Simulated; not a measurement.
Worked example: self-consistent single point of CaSi2 (P-3m1, 3 atoms in the cell) in the unnamed code.

Method: r2SCAN, default PAW files made with PBE (plane waves; the unnamed code).

```
CELL_PARAMETERS angstrom
      3.85000     0.00000     0.00000
     -1.92500     3.33420     0.00000
      0.00000     0.00000     5.20000
ATOMIC_POSITIONS crystal
  Ca 0.00000 0.00000 0.00000
  Si 0.33333 0.66667 0.40000
  Si 0.66667 0.33333 0.60000
```

Reference input (self-consistent single point, DFT, PBEsol, plane waves, default PAW files made with PBE): kpoints.mp_grid.grid = 7 7 5; hamiltonian.xc = pbesol; hamiltonian.pseudopotentials = {kind: paw} (the program's default PAW files); scf.occupations.method = fermi_dirac; scf.occupations.width = 0.136 eV. This run's input differs from it in these lines:

Unnamed-code input:
```diff
@@ -13,3 +13,3 @@
 hamiltonian:
-  xc: pbesol
+  xc: r2scan
   pseudopotentials: { kind: paw }
```

Output (repeated stretches shortened):

```
SCF iter   1: F=—  HF=-3100.872620 eV  |F-HF|=—  |Δ(HF+E_count)|=         —  Δρ=5.84e-3  dr2=2.06e-2  dr2_τ=1.10e-2  ethr=1.77e-3  ⟨swp⟩=7.6  Hψ=3083  notcnv=0
all-band conjugate gradients solve this SCF's bands
preconditioner: auto → none
SCF iter   2: F=—  HF=-3100.932499 eV  |F-HF|=—  |Δ(HF+E_count)|=   5.99e-2  Δρ=3.73e-3  dr2=9.38e-3  dr2_τ=6.44e-5  ethr=1.15e-4  ⟨swp⟩=2.3  Hψ=1012  notcnv=0
   [... lines left out ...]
SCF iter   5: F=—  HF=-3100.931749 eV  |F-HF|=—  |Δ(HF+E_count)|=   2.16e-5  Δρ=1.38e-4  dr2=1.99e-5  dr2_τ=5.15e-7  ethr=5.16e-7  ⟨swp⟩=2.2  Hψ=615  notcnv=0
SCF iter   6: F=—  HF=-3100.931754 eV  |F-HF|=—  |Δ(HF+E_count)|=   4.66e-6  Δρ=6.01e-5  dr2=3.43e-6  dr2_τ=7.10e-8  ethr=1.11e-7  ⟨swp⟩=2.4  Hψ=548  notcnv=0
SCF iter   7: F=-3100.931754 eV  HF=-3100.931754 eV  |F-HF|=2.75e-8  |Δ(HF+E_count)|=   1.41e-7  Δρ=8.47e-6  dr2=3.82e-8  dr2_τ=1.64e-9  ethr=5.56e-10  ⟨swp⟩=4.4  Hψ=2293  notcnv=0
SCF 1 converged in 7 iterations: F = -3100.931754 eV  dr2 = 3.82e-8
Free energy (F): -3100.931754 eV
Internal energy: -3100.912938 eV  (E = F + TS)
E sigma→0 (E₀):  -3100.922346 eV
Entropy (-TS):   -0.018816 eV (-6.272 meV/atom)
Fermi energy:    7.921007 eV
--- Forces (eV/Å), atoms counted from 1 ---
  atom   1  Ca    -0.00000000     0.00000000     0.00000000
  atom   2  Si     0.00000000     0.00000000     1.01840011
  atom   3  Si     0.00000000    -0.00000000    -1.01840011
--- Stress (GPa, compression-positive) ---
       -0.192115       0.000000      -0.000000
       -0.000000      -0.192115       0.000000
        0.000000       0.000000      -4.709724
  P = ⅓ Tr σ = -1.6980 GPa (-16.980 kbar)
  The stress holds the Pulay correction. Without it, at fixed plane waves, as pw.x and ABINIT print it: P = -1.7101 GPa
```

The run converged in 7 iterations. Against the reference run the pressure goes from -3.04 to -1.70 GPa and the largest force goes from 0.891 to 1.018 eV/Å. The full log also holds: “WARN basis.ecutwfc = 500 eV, the default”.

The starting cell comes from a database of published, mostly measured structures (it also holds non-ambient and calculated ones), without a prior relaxation at this level. Forces in this geometry exceed 1 eV/Å. The unnamed code's pressure includes its estimate of the finite-basis (Pulay) stress.
